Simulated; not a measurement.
Cells marked so are not the phases stable at ambient conditions.

 Where the default PAW files enter, the runs use the earlier of the program's two default sets.

The gap is the functional's own, uncorrected, and κ follows it; spin-orbit coupling is left out. Mid-gap values are interpolated between the computed energies.

A. MoSe2 (P6_3/mmc, layers stacked as in 2H-NbSe2 with Mo above Mo, not the ambient phase, 6 atoms a cell, 20.0 Å³ an atom, 2 GPa at this level), along the normal of (100)
B. ZrO2 (P4_2/nmc, tetragonal, not the ambient phase, 6 atoms a cell, 11.3 Å³ an atom), along the normal of (100)
C. BeTe (F-43m, zinc blende, 2 atoms a cell, 22.7 Å³ an atom), along the normal of (110)
D. Ga$_{2}$O$_{3}$ (R-3c, corundum, not the ambient phase, 10 atoms a cell, 9.7 Å³ an atom), along the normal of (100)

Question: Put the candidates in order of mid-gap decay constant of the slowest evanescent state, highest first, for r2SCAN.

Answer: B (0.40 1/Å), D (0.25 1/Å), A (0.20 1/Å), C (0.17 1/Å)
